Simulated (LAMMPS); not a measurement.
LAMMPS 22 Jul 2025, classical MD, ReaxFF (ffield.reax.ZnOH): ZnO, 2744 atoms.

```text
units real
atom_style charge
read_data unit.data
replicate 7 7 7
pair_style reaxff NULL
pair_coeff * * ffield.reax.ZnOH Zn O
fix q all qeq/reaxff 1 0.0 10.0 1e-06 reaxff
velocity all create 1600 4928 dist gaussian loop geom
fix 1 all nve
fix 2 all langevin 800 800 10 9876 zero yes
timestep 0.25
thermo 100
run 300
reset_timestep 0
write_restart start.rst
```

```text
read_restart start.rst
pair_style reaxff NULL
pair_coeff * * ffield.reax.ZnOH Zn O
fix q all qeq/reaxff 1 0.0 10.0 1e-06 reaxff
neighbor 2.0 bin
neigh_modify every 1 delay 0 check yes
fix 1 all nve
timestep 0.25
thermo_style custom step temp pe etotal press
thermo_modify format float %.10g
thermo 100
group probe id 1:48
dump probe probe custom 1000000 forces.txt id fx fy fz
dump_modify probe sort id format float %.8g
run 300
```

box: 22.8 × 39.4 × 36.4 Å.

start: generated wurtzite lattice, warmed in an untimed run.

Compared values: energy and forces of the first step, drift over the run.

It runs on a single node (Arm Neoverse V2, 96 cores on 1 socket, no SMT, 1 L3 cache group).

Wall times, medians of two to five repeats, each run alone on the node (launch to exit). Unless noted, each process is bound to its own block of adjacent cores. Build: PyPI wheel: MPICH, OPENMP and OPT packages. Other compilers and libraries give other times. Scratch files lie in a memory file system. A preparatory run goes ahead and isn't timed.

Measured:

```tsv
cores	layout	wall time
2	2 ranks	35.5 s
4	4 ranks	21.3 s
8	8 ranks	13.2 s
16	16 ranks	8.64 s
48	48 ranks	5.99 s
```

Q: Fit T(p) = s + w/p to these times and predict the runs with 32 ranks and with 64 ranks. How well does the fit hold?

A: A fit of relative deviations gives s = 4.71 s and w = 64.2 core-seconds; it misses the rows shown by at most 4 %.

```json
[
 {"cores": "32", "layout": "32 ranks", "fit": "6.72 s", "measured": "6.58 s", "measured against fit": "-2 %"},
 {"cores": "64", "layout": "64 ranks", "fit": "5.72 s", "measured": "5.85 s", "measured against fit": "+2 %"}
]
```

Efficiency, counted from 2 cores, is near one half at 16 cores. The shortest time, 5.9 s, comes at 64 cores (48: level within 8 % or the scatter of repeats); at 88 the run, laid out as 88 ranks, is slower again (6.7 s). What the program resolved moves too: grid of ranks from 4 by 4 by 4 to 2 by 11 by 4. The largest part on 88 cores, pair forces (Pair), takes 27 s on 2 and 5.2 s there.
